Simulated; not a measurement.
TiAl under a change: strain tensor (xx, yy, zz, yz, xz, xy) = (+0.67, −1.45, −1.85, −0.13, −1.09, −1.90) %

Take TiAl (space group P4/mmm, No. 123; a = 2.8239 Å, c = 4.0746 Å; relaxed with 0.1 eV smearing) as the base. Axes: x, y, z lie along a, b, c of the conventional cell.

Perturbation: strain tensor (xx, yy, zz, yz, xz, xy) = (+0.67, −1.45, −1.85, −0.13, −1.09, −1.90) %, atoms relaxed at fixed cell.

Computed with plane-wave PAW DFT at the PBE level (unnamed code 420 eV), scalar-relativistic without spin-orbit coupling, earlier PAW set. Γ-centred 20×20×14 mesh, Fermi–Dirac width 0.1 eV.

```csv
quantity,base,changed,shift
volume per atom,16.25 Å³,15.81 Å³,-0.434 Å³
space group,P4/mmm (No. 123),P-1 (No. 2),–
shortest interatomic distance,2.824 Å,2.769 Å,-0.055 Å
energy relative to the base (free energy F),0 meV/atom,+13 meV/atom,+13 meV/atom
"pressure (mean of the normal stresses, compression positive)",0.0 GPa,3.3 GPa,+3.3 GPa
band gap,zero,zero,–
"stress (xx, yy, zz, yz, xz, xy; compression positive)",–,"(1.3, 4.3, 4.3, 0.5, 2.7, 1.8) GPa",–
```

Final structure:

```
CELL_PARAMETERS angstrom
      2.84280    -0.05365    -0.03064
     -0.05365     2.78293    -0.00353
     -0.04421    -0.00509     3.99925
ATOMIC_POSITIONS crystal
  Al 0.50000 0.50000 0.50000
  Ti 0.00000 0.00000 0.00000
```

No phonon test of stability was made. All final runs are without spin polarisation.
